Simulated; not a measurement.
**Ca3P2: pressure series**

Base system: Ca$_{3}$P$_{2}$ (space group Pm-3m, No. 221; a = 5.2421 Å; a cell from a computed database, its experimental status unchecked).

Cell and atoms are relaxed at each pressure.

All numbers come from DFT with PBEsol, PAW potentials and a 420 eV plane-wave cutoff, scalar-relativistic without spin-orbit coupling.

```
P (GPa)  V (Å³/atom)
-------  -----------
-1.99         30.366
-1.00         29.537
0.30          28.606
0.72          28.338
1.50          27.865
2.99          27.053
5.00          26.109
7.50          25.115
```

Problem. Fit a third-order Birch–Murnaghan equation of state.

Solution. Least squares on P(V) = (3B₀/2)[(V₀/V)^(7/3) − (V₀/V)^(5/3)]·[1 + (3/4)(B₀′ − 4)((V₀/V)^(2/3) − 1)] gives V₀ = 28.81 Å³/atom, B₀ = 42 GPa and B₀′ = 3.8.

Between the base and pressure 5 GPa the gap moves from 0.38 eV to 0.62 eV, a mean slope of 47 meV/GPa.

Load acts through the strain it causes; cell and atoms are relaxed under it. Whether these cells are dynamically stable was not tested. Competing high-pressure phases were not computed.
